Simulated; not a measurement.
A run: Mg2Ge with a change (biaxial strain +1.00 %, plane normal [001], relaxed out of plane); plane-wave PAW DFT at the PBEsol level (420 eV), spin-orbit coupling left out.

Input:

Input:
```yaml
crystal:
  lattice:
    - [4.5453366298, 0, 0]
    - [0, 4.5453366298, 0]
    - [2.2726683149, -2.2726683149, 3.1663051108]
  atoms:
    - { symbol: Mg, position: [0.75, 0.75, 0.5] }
    - { symbol: Mg, position: [0.25, 0.25, 0.5] }
    - { symbol: Ge, position: [0, 0, 0] }
basis: { ecutwfc: 420, ecutrho_ratio: 4, xc_grid: 2, fft_grid_basis: typed }
kpoints: { mp_grid: { grid: [13, 13, 13] } }
hamiltonian:
  xc: pbesol
  dispersion: none
  pseudopotentials: { kind: paw }
scf: { occupations: { method: fermi_dirac, width: 0.05 } }
relax: { f_tol: 0.005, max_steps: 50, cell: { stress_tol: 0.01, fix: [a, b, gamma] } }
output: { forces: true, stress: true }
checkpoint: { write: state.ck, write_every: 1000 }
```

Output (explanatory and most iteration lines left out):

```
Relaxation: its limit of steps is 50 (relax.max_steps)
Pseudopotential: Mg, paw, valence charge 10
Pseudopotential: Ge, paw, valence charge 14
Crystal: 3 atoms, lattice volume = 65.416 Å³
Basis set: ecut = 420 eV, 1259 PW (Γ), exchange–correlation on 64×64×64 points (8 copies of the dense FFT grid, shifted against one another)
Bands: 21, of which v1, the nominal top of the filled ones, is band 17 counted from 1 (16 counted from 0)
Symmetry: 16 space group operations
Space group: I4/mmm (ITA 139), of the structure as read, at distance tolerance 4.0e-5 Å
k-points: 196 of 2197
Functional: x = pbesol(κ = 0.804, μ = 0.12345679012345678), c = pbesol(β = 0.046)
SCF iter   1: F=—  HF=-8078.462469 eV  |F-HF|=—  |Δ(HF+E_count)|=         —  Δρ=5.42e-3  dr2=4.40e-2  ethr=1.77e-3  ⟨swp⟩=6.0  Hψ=18218  notcnv=0
SCF iter   2: F=—  HF=-8078.454325 eV  |F-HF|=—  |Δ(HF+E_count)|=   8.14e-3  Δρ=3.53e-3  dr2=2.03e-2  ethr=1.29e-4  ⟨swp⟩=1.2  Hψ=5755  notcnv=0
SCF 1 converged in 8 iterations: F = -8078.449637 eV  dr2 = 1.14e-8
relax step   1: F+E_penalty+E_count = -8078.44963700 eV  Δ(F+E_penalty+E_count) = +0.000e0 eV  max|allowed force component| = 1.388e-17 eV/Å  Δτ_max = 0.0000 Å  P = -0.755 GPa  Ω = 65.416 Å³  fix = [a, b, gamma]  reactions: a -1.190, b -1.190 GPa  (8 SCF iters, dr2 threshold 1.00e-7 eV, accepted)
[... steps on the carried basis left out ...]
relax step   3: F+E_penalty+E_count = -8078.44965822 eV  Δ(F+E_penalty+E_count) = -4.599e-6 eV  max|allowed force component| = 3.469e-17 eV/Å  Δτ_max = 0.0000 Å  P = -0.808 GPa  Ω = 65.486 Å³  energy of the carried Pulay correction = -3.826e-6 eV  fix = [a, b, gamma]  reactions: a -1.211, b -1.211 GPa  (4 SCF iters, dr2 threshold 4.25e-9 eV, accepted)
Crystal: 3 atoms, lattice volume = 65.486 Å³
SCF iter   1: F=—  HF=-8078.449635 eV  |F-HF|=—  |Δ(HF+E_count)|=         —  Δρ=1.67e-4  dr2=3.90e-7  ethr=2.84e-8  ⟨swp⟩=3.4  Hψ=29357  notcnv=0
SCF iter   2: F=—  HF=-8078.449654 eV  |F-HF|=—  |Δ(HF+E_count)|=   1.95e-5  Δρ=8.49e-5  dr2=9.78e-8  ethr=1.15e-9  ⟨swp⟩=2.1  Hψ=5375  notcnv=0
SCF 4 converged in 7 iterations: F = -8078.449662 eV  dr2 = 2.31e-13
SCF converged after 7 iterations
Free energy (F): -8078.449662 eV
Internal energy: -8078.448912 eV  (E = F + TS)
E sigma→0 (E₀):  -8078.449287 eV
Entropy (-TS):   -0.000750 eV (-0.250 meV/atom)
Fermi energy:    6.839440 eV
--- Forces (eV/Å), atoms counted from 1 ---
  atom   1  Mg     0.00000000     0.00000000     0.00000000
  atom   2  Mg     0.00000000     0.00000000     0.00000000
  atom   3  Ge     0.00000000     0.00000000     0.00000000
--- Stress (GPa, compression-positive) ---
       -1.211332       0.000000       0.000000
        0.000000      -1.211332       0.000000
        0.000000       0.000000      -0.000215
  P = ⅓ Tr σ = -0.8076 GPa (-8.076 kbar)
--- Relaxed structure (3 steps of the walk, 3 accepted, 1 SCFs on fresh bases) ---
  cell:  # Å, volume = 65.4858 Å³
    - [4.5453366298, 0.0, 0.0]
    - [0.0, 4.5453366298, 0.0]
    - [2.2726683149, -2.2726683149, 3.169678100673568]
  atoms:
    - { symbol: Mg, position: [0.75, 0.75, 0.5] }
    - { symbol: Mg, position: [0.25, 0.25, 0.5] }
    - { symbol: Ge, position: [3.153348804644113e-36, -3.8016115728591086e-36, -7.603223145718217e-36] }
```

Whether these cells are dynamically stable was not tested. The final runs are not spin-polarised. The cell was made from Mg2Ge in the anti-fluorite structure (space group Fm-3m, No. 225) by this change: biaxial strain +1.00 %, plane normal [001], relaxed out of plane.
